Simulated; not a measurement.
Consider a 24-atom cell of (Hf,Si)O2 started in the tetragonal zirconia type structure, site fractions Hf 0.875, Si 0.125, short-range order -0.14 among the nearest mixed sites (0 is random, a negative value favours unlike neighbours), space group P1 at the end. Its start:

```
CELL_PARAMETERS angstrom
      3.56659     3.56584    -0.00019
     -3.56836     3.56761    -0.00126
      0.00156    -0.00212    10.37530
ATOMIC_POSITIONS crystal
  Hf 0.50325 0.00141 0.25494
  Hf 0.49744 0.00125 0.74634
  Hf 0.00352 0.50296 0.25181
  Hf 0.99888 0.50305 0.74601
  Hf 0.00057 0.00449 0.00024
  Si 0.00238 0.99958 0.49964
  Hf 0.49941 0.50499 0.99902
  Hf 0.50335 0.49922 0.49976
  O  0.24873 0.75911 0.15467
  O  0.31161 0.69021 0.65398
  O  0.76405 0.23835 0.15614
  O  0.69296 0.30835 0.65436
  O  0.19870 0.80518 0.40986
  O  0.25441 0.75534 0.90053
  O  0.80441 0.19547 0.41162
  O  0.75056 0.25679 0.90166
  O  0.25546 0.25412 0.09806
  O  0.19899 0.19503 0.58860
  O  0.75549 0.74482 0.09817
  O  0.80748 0.80173 0.58835
  O  0.31071 0.31112 0.34502
  O  0.24442 0.24828 0.84425
  O  0.69390 0.69008 0.34512
  O  0.75967 0.76231 0.84399
```

These are PBE (plane waves to 420 eV, PAW) values and carry that method's errors. Spin–orbit coupling is left out; PBE gaps are too small against experiment. Its k-point mesh 5×5×2, Fermi–Dirac width 0.01 eV.

Q: Predict the alloy's volume, bond lengths and gap.

A: 
| Quantity | Value |
|---|---|
| volume per atom | 11.07 Å³ |
| Hf–O bonds (within 1.22 times the sum of covalent radii) | 2.242 Å on average, from 2.047 to 2.497 (56) |
| O–Si bonds (within 1.22 times the sum of covalent radii) | 1.682 Å on average, from 1.682 to 1.683 (4) |
| PBE gap over the mesh and listed points off it | 4.52 eV |
